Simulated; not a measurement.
**BaTiO3, response to strain**

Base system: BaTiO3 (space group P4mm, No. 99; a = 3.985 Å, c = 4.204 Å). Axes: x, y, z lie along a, b, c of the conventional cell.

Strains are applied to the cell and any free atomic positions relax; under biaxial strain the out-of-plane vector relaxes too; under stress the whole cell relaxes.

Calculations: PBE/PAW, without spin-orbit coupling, earlier PAW set.

```tsv
case	smallest direct gap	band gap	gap character	shortest interatomic distance
base	2.39 eV	1.85 eV	indirect, A → Γ	1.811 Å
biaxial strain −4.36 %, plane normal [001], relaxed out of plane	2.70 eV	1.95 eV	indirect, A → Γ	1.785 Å
biaxial strain −0.74 %, plane normal [001], relaxed out of plane	2.47 eV	1.87 eV	indirect, A → Γ	1.807 Å
biaxial strain +2.06 %, plane normal [001], relaxed out of plane	2.20 eV	1.80 eV	indirect, A → Γ	1.821 Å
biaxial strain +4.12 %, plane normal [001], relaxed out of plane	2.02 eV	1.74 eV	indirect, A → Γ	1.830 Å
isotropic strain +3.88 %	2.29 eV	1.74 eV	indirect, A → Γ	1.770 Å
uniaxial stress, 3 GPa compression along x	2.45 eV	1.87 eV	indirect, R → Γ	1.806 Å
uniaxial stress, 1 GPa compression along z	2.32 eV	1.84 eV	indirect, A → Γ	1.820 Å
```

Beyond what the load breaks, stability against distortions was not tested. All final runs are without spin polarisation. Labels are those of the standard path for the cell's own space group.
